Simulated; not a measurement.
The parent structure is a 12-atom supercell of CrO₂ in the rutile structure (space group P4_2/mnm, No. 136; ferromagnetic) at its relaxed geometry.

```
CrO2
1.0
    4.39243     0.00000    -2.88752
    0.00000     4.39243    -2.88752
    0.00000     4.39243     2.88752
Cr O
4 8
Cartesian
  0.00000   0.00000   0.00000
  0.00000   4.39243   0.00000
  2.19621   6.58864  -1.44376
  2.19621   2.19621  -1.44376
  1.33220   1.33220   0.00000
  1.33220   5.72463   0.00000
  3.52842   5.25644  -1.44376
  3.52842   5.25644  -4.33128
  0.86401   3.52842   1.44376
  0.86401   3.52842  -1.44376
  3.06022   3.06022   0.00000
  3.06022   3.06022  -2.88752
```

Calculations: DFT with PBEsol, PAW potentials and a 420 eV plane-wave cutoff, without spin-orbit coupling.

Before the change:

- Pressure = 0.0 GPa

Perturbation: one Cr atom is replaced by B, atoms relaxed at fixed cell, starting from a slightly rattled geometry.

Problem. Predict the new shift of the substituted atom off its lattice site.

Solution. The shift of the substituted atom off its lattice site comes out as 0.91 Å.

Problem. Estimate the effect on the pressure.

Solution. The pressure goes from zero to -1.5 GPa.

Problem. What happens to the largest displacement of a host atom from its site in the perfect cell?

Solution. The largest displacement of a host atom from its site in the perfect cell amounts to 0.33 Å.

In so small a cell the defect repeats every few ångströms: this is an ordered compound, not a dilute defect. No Hubbard U is applied and the magnetic state is the run's own (Cr3BO8 magnetic; CrO2 ferromagnetic); other magnetic orders, which need larger cells, were not tried and can change the gap. The defect cell is spin-polarised and ends with 5.0 μB.
